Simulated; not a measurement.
## Response to strain in Rh

Start from Rh in the fcc (Cu type) structure (space group Fm-3m, No. 225; relaxed with 0.1 eV smearing).

```yaml
crystal:
  lattice:
    - [0.00000, 1.91600, 1.91600]
    - [1.91600, 0.00000, 1.91600]
    - [1.91600, 1.91600, 0.00000]
  atoms:
    - { symbol: Rh, position: [0.00000, 0.00000, 0.00000] }
```

Cartesian axes are those of the cell as printed.

Strains are applied to the cell and any free atomic positions relax; under biaxial strain the out-of-plane vector relaxes too.

Method: PBE (plane waves to 420 eV, PAW, no spin-orbit coupling).

Candidates:
(a) biaxial strain −2.08 %, plane normal [111], relaxed out of plane
(b) biaxial strain +0.42 %, plane normal [111], relaxed out of plane
(c) biaxial strain −0.83 %, plane normal [111], relaxed out of plane
(d) biaxial strain −0.42 %, plane normal [111], relaxed out of plane

**Question.** Order them by out-of-plane strain, lowest first.

**Answer.** (b) biaxial strain +0.42 %, plane normal [111], relaxed out of plane (-0.22 %), (d) biaxial strain −0.42 %, plane normal [111], relaxed out of plane (+0.23 %), (c) biaxial strain −0.83 %, plane normal [111], relaxed out of plane (+0.45 %), (a) biaxial strain −2.08 %, plane normal [111], relaxed out of plane (+1.15 %)

Stability against distortions was not tested. The final runs are not spin-polarised.

The program is a first-principles code.
